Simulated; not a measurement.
Starting geometry of a relaxation of a model of amorphous alumina (Al$_{32}$O$_{48}$), as a machine-learned potential (CHGNet) left it. It is a model cell: composition and starting density were chosen by hand, and all elements were melted together.

```
Al2O3
1.0
    9.61979     0.00000     0.00000
    0.00000     9.61979     0.00000
    0.00000     0.00000     9.61979
Al O
32 48
Direct
  0.48174   0.45611   0.75520
  0.98476   0.56346   0.47454
  0.91836   0.23192   0.98491
  0.00411   0.29540   0.30838
  0.25267   0.64962   0.94084
  0.94042   0.90566   0.59026
  0.15625   0.38788   0.04331
  0.72873   0.71369   0.45496
  0.23193   0.88974   0.72718
  0.11623   0.14884   0.58728
  0.38680   0.66565   0.49852
  0.57635   0.63098   0.94328
  0.54361   0.69397   0.24282
  0.27704   0.37613   0.49178
  0.59400   0.24549   0.98098
  0.08219   0.42157   0.75186
  0.94309   0.87153   0.88167
  0.43922   0.42894   0.21973
  0.01351   0.01464   0.15956
  0.74557   0.12160   0.58743
  0.32540   0.15696   0.87161
  0.20189   0.61845   0.27711
  0.89203   0.71776   0.17900
  0.23960   0.94476   0.37509
  0.73093   0.37892   0.48465
  0.55729   0.96097   0.06617
  0.65293   0.94485   0.81216
  0.51768   0.16938   0.31833
  0.48825   0.93013   0.53996
  0.29523   0.88369   0.07604
  0.80353   0.40782   0.78159
  0.78588   0.01869   0.31108
  0.25374   0.07201   0.72160
  0.19805   0.23710   0.96337
  0.36789   0.81602   0.62877
  0.90175   0.89325   0.23093
  0.05551   0.84840   0.73513
  0.39639   0.50248   0.59984
  0.22433   0.70853   0.11196
  0.99993   0.33601   0.12374
  0.62681   0.03522   0.22340
  0.96278   0.30971   0.82838
  0.89792   0.40255   0.40904
  0.58578   0.02859   0.66153
  0.45836   0.83472   0.16030
  0.67563   0.54556   0.49965
  0.14009   0.51259   0.90285
  0.72096   0.29964   0.65493
  0.14512   0.24204   0.41657
  0.65351   0.52490   0.80899
  0.67862   0.20514   0.42032
  0.11428   0.97375   0.50396
  0.46750   0.28596   0.84434
  0.01003   0.61831   0.27730
  0.90531   0.73214   0.50956
  0.19523   0.31731   0.65517
  0.72692   0.70317   0.26566
  0.96175   0.04329   0.98367
  0.18834   0.98251   0.19904
  0.77325   0.95408   0.48206
  0.51823   0.27204   0.14801
  0.40958   0.58274   0.87523
  0.59737   0.81458   0.92967
  0.65363   0.07133   0.94594
  0.91094   0.73928   0.99918
  0.39394   0.03409   0.99834
  0.40473   0.03395   0.41096
  0.41785   0.31794   0.37884
  0.92061   0.13827   0.26514
  0.26081   0.76534   0.38640
  0.25933   0.45287   0.17481
  0.75578   0.32364   0.96227
  0.93285   0.10843   0.62002
  0.25937   0.82796   0.89731
  0.55421   0.55675   0.11057
  0.17093   0.52507   0.45168
  0.94525   0.50611   0.66348
  0.42269   0.58303   0.32912
  0.81314   0.89557   0.75312
  0.55080   0.77969   0.45218
```

The numbers are results of PBE, scalar-relativistic without spin-orbit coupling (plane waves to 420 eV, PAW), not measurements. Sampling: the zone centre alone; Fermi-Dirac width 0.02 eV; no spin polarisation. The cell may change its volume, not its shape.

Cut-offs for bonds: Al-Al 2.66 Å, Al-O 2.22 Å, O-O 1.58 Å. Two cations that share two anions don't count as bonded, nor two that share one unless they lie closer than Al-Al 2.59 Å.

Problem. What does the relaxation do?

Solution. The energy falls by 4 meV/atom in 8 steps, and the largest force component goes from 0.28 to 0.007 eV/Å. The run converged. The volume changes by +3.1 %, to 917.4 Å³ (the energy change holds a step of up to some meV/atom where a fresh plane-wave basis is taken at the new cell). Stress components of up to 1.0 GPa stay. Mean coordination at one set of cut-offs (metal atoms count anions alone where O, N, F or Cl are present): Al 4.47 to 4.41, O 2.98 to 2.94.

Problem. How do the atoms move (Å, apart from the cell's own change and a common shift)?

Solution. 
```tsv
atom	dx	dy	dz
O80	0.06	-0.02	0.22
O78	0.16	-0.01	0.02
Al13	0.00	-0.04	-0.14
O79	-0.01	0.11	0.03
O75	-0.04	0.01	-0.10
O46	0.07	-0.08	-0.04
O62	-0.02	0.06	-0.07
O65	0.03	0.08	0.04
O48	0.07	-0.04	-0.02
Al12	-0.02	0.02	-0.08
Al25	0.06	-0.06	-0.01
O60	0.06	0.06	0.00
O70	0.06	-0.05	-0.02
O76	-0.04	-0.02	-0.07
Al22	-0.07	0.02	-0.03
Al11	0.08	0.01	-0.01
Al8	-0.02	-0.07	-0.01
O64	-0.07	0.02	0.03
O59	-0.02	-0.07	0.01
O52	0.06	-0.03	0.03
Al23	-0.02	0.07	0.02
O36	-0.04	0.04	0.04
O74	-0.07	0.01	0.00
Al24	0.03	-0.05	0.01
Al29	-0.02	0.00	0.06
O54	-0.03	0.06	-0.01
Al32	-0.03	0.06	0.01
O35	-0.06	0.01	-0.01
O57	-0.05	0.03	-0.01
Al17	-0.01	0.06	0.01
Al9	-0.05	0.03	-0.02
O47	0.05	-0.03	-0.02
O40	0.06	-0.01	0.00
Al20	0.04	-0.04	0.01
Al1	-0.06	0.01	0.00
O50	-0.03	-0.04	-0.02
Al27	-0.01	0.04	0.04
O58	0.02	0.03	0.04
O53	-0.02	0.03	0.04
O61	0.02	0.03	0.03
Al14	-0.04	0.00	-0.02
O73	0.04	0.00	-0.02
O55	-0.04	-0.02	0.01
O43	0.04	-0.03	-0.01
O37	-0.04	0.02	-0.01
Al7	0.04	-0.01	0.00
O67	0.02	-0.04	0.01
O68	-0.04	-0.02	0.00
O77	0.04	-0.02	-0.01
O56	-0.02	0.00	-0.04
Al15	0.00	0.04	0.02
Al26	-0.04	0.01	0.01
O66	-0.03	-0.03	0.01
Al19	-0.01	-0.01	0.03
O72	0.01	-0.03	-0.01
O49	0.01	-0.03	-0.02
Al3	0.03	0.02	0.01
Al2	-0.02	-0.02	0.01
O42	0.00	0.03	0.02
Al4	0.02	-0.02	-0.01
O69	-0.01	0.02	-0.03
Al18	-0.01	0.00	0.03
O71	0.00	0.03	0.01
O33	-0.01	0.01	0.03
Al10	0.00	-0.01	-0.03
O38	-0.02	0.00	-0.02
O39	0.02	-0.01	-0.01
Al16	0.00	-0.03	0.00
O41	-0.03	0.00	0.01
Al6	0.00	0.00	-0.03
O34	0.03	0.00	0.01
Al30	-0.01	-0.02	-0.01
O51	0.00	-0.02	0.00
Al31	0.00	-0.02	-0.01
Al5	-0.02	0.01	-0.01
O44	0.01	0.00	0.02
O63	0.01	0.01	0.01
Al28	-0.01	0.00	0.01
O45	-0.01	0.00	-0.01
Al21	0.01	0.00	0.01
```
